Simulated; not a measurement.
Starting geometry of a relaxation of a model of amorphous indium oxide (In₂₄O₃₅), as a machine-learned potential (CHGNet) and a short ab initio anneal left it, thermal displacements included (the thermostat lags, so the frame can be far hotter than the set 300 K). It is a model cell: composition and starting density were chosen by hand, and all elements were melted together. Formal charges leave 2 electrons over.

```
CELL_PARAMETERS angstrom
      9.50719     0.00000     0.00000
      0.00000     9.50719     0.00000
      0.00000     0.00000     9.50719
ATOMIC_POSITIONS crystal
  In 0.59011 0.61446 0.55205
  In 0.51093 0.15473 0.00445
  In 0.34192 0.35604 0.53103
  In 0.59812 0.36200 0.31721
  In 0.09064 0.62643 0.04448
  In 0.20996 0.30546 0.17505
  In 0.47512 0.48220 0.93428
  In 0.58547 0.98018 0.36836
  In 0.99122 0.98215 0.88186
  In 0.14886 0.32433 0.82911
  In 0.99613 0.15074 0.49717
  In 0.22473 0.62960 0.66726
  In 0.82674 0.27920 0.08005
  In 0.27799 0.99087 0.31419
  In 0.93086 0.46609 0.44328
  In 0.63796 0.88097 0.79312
  In 0.85136 0.59757 0.81419
  In 0.98720 0.92348 0.20232
  In 0.27944 0.00277 0.67440
  In 0.69733 0.70012 0.18568
  In 0.88945 0.83293 0.55448
  In 0.33822 0.84995 0.99615
  In 0.32069 0.64990 0.28833
  In 0.71389 0.26759 0.69593
  O  0.37656 0.62364 0.49713
  O  0.66168 0.85525 0.54739
  O  0.09419 0.96154 0.57359
  O  0.55489 0.37251 0.52937
  O  0.15752 0.80679 0.29776
  O  0.52704 0.07210 0.77411
  O  0.86254 0.83474 0.78181
  O  0.32486 0.81013 0.78426
  O  0.15189 0.11045 0.81195
  O  0.83795 0.43968 0.64443
  O  0.08804 0.57188 0.82869
  O  0.32763 0.03950 0.10831
  O  0.92651 0.06317 0.05236
  O  0.59113 0.49077 0.11225
  O  0.45820 0.81515 0.28301
  O  0.85664 0.62155 0.03533
  O  0.34079 0.30311 0.99077
  O  0.32877 0.44271 0.73682
  O  0.83803 0.10310 0.65611
  O  0.59387 0.86780 0.01507
  O  0.03034 0.33216 0.02698
  O  0.37129 0.40253 0.32397
  O  0.60591 0.64122 0.78809
  O  0.61874 0.15404 0.20030
  O  0.10728 0.83768 0.99862
  O  0.68877 0.31775 0.91684
  O  0.76161 0.59276 0.38698
  O  0.84112 0.30324 0.32161
  O  0.32705 0.62493 0.05553
  O  0.41867 0.07527 0.46041
  O  0.80661 0.88801 0.31845
  O  0.10051 0.33725 0.58236
  O  0.11927 0.50377 0.23874
  O  0.02701 0.63590 0.56598
  O  0.10496 0.12775 0.29157
```

The numbers are results of PBE, scalar-relativistic without spin-orbit coupling (plane waves to 420 eV, PAW), not measurements. Sampling: the zone centre alone; Fermi-Dirac width 0.02 eV; no spin polarisation. The cell may change its volume, not its shape.

Bonds are counted up to In-In 3.12 Å, In-O 2.72 Å, O-O 1.58 Å. Two cations that share two anions don't count as bonded, nor two that share one unless they lie closer than In-In 3.04 Å.

Question: What does the relaxation do?

Answer: The energy falls by 131 meV/atom in 11 steps, and the largest force component goes from 3.16 to 0.008 eV/Å. Self-consistency was reached. The volume changes by -4.9 %, to 817.6 Å³ (the energy change holds a step of up to some meV/atom where a fresh plane-wave basis is taken at the new cell). Stress components of up to 2.5 GPa stay. Mean coordination at one set of cut-offs (metal atoms count anions alone where O, N, F or Cl are present): In 5.17 to 5.58, O 3.54 to 3.83.

Question: How do the atoms move (Å, apart from the cell's own change and a common shift)?

Answer: 
```
atom     dx     dy     dz
----  -----  -----  -----
O37   -0.58  -0.11  -0.42
O29    0.02  -0.19  -0.58
In9   -0.08   0.19  -0.56
O40    0.10   0.53   0.24
In18  -0.12  -0.14  -0.53
O44   -0.39   0.28  -0.15
In19   0.40   0.26   0.01
In14  -0.30  -0.27   0.24
O38   -0.14   0.23   0.38
In23   0.20  -0.40  -0.09
In5   -0.08  -0.32   0.30
O49   -0.05   0.22  -0.37
O59   -0.30  -0.19  -0.22
In13   0.16  -0.30   0.25
O46    0.09  -0.38  -0.13
O58    0.07   0.35  -0.12
O57    0.06  -0.13   0.34
O27    0.10   0.07  -0.34
In6    0.08  -0.35  -0.01
In15   0.25   0.24   0.05
O32    0.25   0.16  -0.16
In12  -0.02   0.29   0.14
O34   -0.21   0.18   0.17
O39    0.27  -0.17  -0.07
In1    0.16  -0.18   0.22
O36    0.01   0.11   0.28
O50   -0.13  -0.11   0.23
In16  -0.26  -0.09  -0.08
O33    0.12   0.18  -0.15
O28    0.12  -0.17   0.16
O26   -0.16  -0.18   0.09
In2    0.06  -0.22   0.10
O31   -0.15  -0.06  -0.18
In11  -0.03   0.14  -0.20
In10   0.12   0.21   0.05
O48    0.15  -0.01   0.18
In21   0.00   0.10  -0.22
In24  -0.14  -0.06   0.17
O47    0.07  -0.11   0.19
O42    0.09   0.19   0.10
O30    0.03   0.22  -0.03
In22  -0.14   0.02   0.17
O51   -0.17  -0.13   0.03
O56    0.13   0.02  -0.17
In4    0.21  -0.01   0.03
O52    0.14   0.05   0.15
O54   -0.18  -0.08   0.07
O35   -0.12  -0.07   0.14
O25    0.00  -0.18   0.08
In17  -0.01   0.11   0.15
In20  -0.09   0.04   0.15
O43    0.12   0.03  -0.13
O45    0.09   0.10   0.06
In7    0.09   0.03   0.10
O53   -0.10  -0.02  -0.09
O41    0.12   0.00   0.00
In3   -0.03   0.11   0.00
O55    0.07   0.00  -0.04
In8    0.06  -0.04   0.02
```
